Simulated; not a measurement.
## Sb: element substitutions

Consider Sb in the A7 type structure (space group R-3m, No. 166).

```yaml
crystal:
  lattice:
    - [2.13432, 1.23225, 3.57233]
    - [-2.13432, 1.23225, 3.57233]
    - [0.00000, -2.46450, 3.57233]
  atoms:
    - { symbol: Sb, position: [0.23892, 0.23892, 0.23892] }
    - { symbol: Sb, position: [0.76108, 0.76108, 0.76108] }
```

Each row replaces one element on all its sites; cell and atoms are relaxed.

Level of theory: PBEsol-D3(BJ) (PAW, no SOC), earlier PAW set.

```
case     volume per atom      space group
-------  ---------------  ---------------
base            28.19 Å³   R-3m (No. 166)
Sb → Al         15.54 Å³  Fm-3m (No. 225)
Sb → H           3.90 Å³   R-3m (No. 166)
Sb → Ru         14.92 Å³  Pm-3m (No. 221)
```

Stability against distortions was not tested. As relaxed here, H and Ru are hypothetical phases, not in the database extracts checked. All final runs are without spin polarisation. Al and Ru left the A7 type on relaxing: Al became face-centred cubic and Ru simple cubic. H kept the space group but changed shape markedly.
